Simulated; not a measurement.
BP (Imm2), PBE with spin-orbit coupling, rigid bands: Condition of this run: biaxial stress in (110) of 8 GPa (compression positive) (the target of the relaxation). band gap 0.90 eV, N_c = 1.99e19 cm⁻³ and N_v = 8.27e18 cm⁻³ at 300 K, conductivity masses along x (a = (0.02, 2.25, 2.22) Å; b = (2.25, 0.02, 2.22) Å; c = (2.27, 2.27, 0.00) Å) of 0.245 mₑ (electrons) and 0.372 mₑ (holes). Take k_BT = 0.02585 eV.

What built-in voltage has an abrupt junction with N_A = 1e16 and N_D = 1e17 cm⁻³, all dopants ionised?

V_bi = E_g/e − (k_BT/e) ln(N_c N_v/(N_A N_D)) = 0.90 − 0.02585 × 12.01 = 0.59 V. It follows the computed gap one for one.

Find the intrinsic carrier density and the intrinsic Fermi level.

n_i = √(N_c N_v) exp(−E_g/2k_BT) = 1.28e19 × exp(−17.41) = 3.5e11 cm⁻³. The level lies (k_BT/2) ln(N_v/N_c) = -11 meV from mid-gap (positive towards the conduction band). Each 0.1 eV added to the gap lowers n_i by a factor of 6.9.

What thermal injection velocity √(2k_BT/πm) limits a ballistic channel along the direction named?

1.09e7 cm/s for electrons and 8.82e6 cm/s for holes, a ratio of √(m_h/m_e) = 1.23, for dilute carriers.

Rigid, parabolic bands with the computed gap; masses take one relaxation time for all states. Geometry: cell and atoms relaxed with PBEsol.
